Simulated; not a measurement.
Take Se (space group P3_121, No. 152; a = 4.0394 Å, c = 5.1207 Å; made of chains) as the base.

It is then changed as follows: full substitution Se → Br, then cell and atoms are relaxed.

Levels (PAW): PBEsol (420 eV, scalar-relativistic without spin-orbit coupling); r2SCAN (500 eV, without spin-orbit coupling).

The geometry is relaxed with PBEsol.

```
Item               Value
---------------  -------
PBEsol pressure  0.0 GPa
```

With r2SCAN at the same geometry, the pressure goes from zero to 2.3 GPa.

Single points use the geometry relaxed with PBEsol. Their cutoffs differ, which shifts pressures a little. Whether these cells are dynamically stable was not tested. As relaxed here, Br is a hypothetical phase, not in the database extracts checked. The final runs are not spin-polarised. On relaxing, Br left the parent's chain structure and became simple cubic (Pm-3m, one atom per cell, a = 3.019 Å); both pressures are for this cell. No dispersion term is included in the PBEsol runs.
